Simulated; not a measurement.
An input (PBE, without spin-orbit coupling):

Input:
```yaml
crystal:
  lattice:
    - [0, 3.3527348296, 3.4365532003]
    - [3.3527348296, 0, 3.4365532003]
    - [3.3527348296, 3.3527348296, 0]
  atoms:
    - { symbol: K, position: [0, 0, 0] }
    - { symbol: Br, position: [0.5, 0.5, 0.5] }
basis: { ecutwfc: 420, ecutrho_ratio: 4, xc_grid: 2, fft_grid_basis: typed }
kpoints: { mp_grid: { grid: [9, 9, 9] } }
hamiltonian:
  xc: pbe
  dispersion: none
  pseudopotentials: { kind: paw }
scf: { occupations: { method: fermi_dirac, width: 0.05 }, convergence: { dr2_threshold: 0.0000000002 } }
relax: { f_tol: 0.005, max_steps: 50 }
output: { forces: true, stress: true }
checkpoint: { write: state.ck, write_every: 1000 }
```

Question: Which symmetry and how many k-points will the program report, and about how many plane waves at Γ?

Answer: Space group I4/mmm (ITA 139) with 16 operations, k-points 75 of 729, and 1483 plane waves at Γ.

Question: And the final pressure?

Answer: -0.29 GPa (compression positive).

The cells carry an imposed strain or load. Stability against distortions was not tested. The cell was made from KBr in the rock salt structure (space group Fm-3m, No. 225) by this change: uniaxial strain ε_zz = +2.50 %.
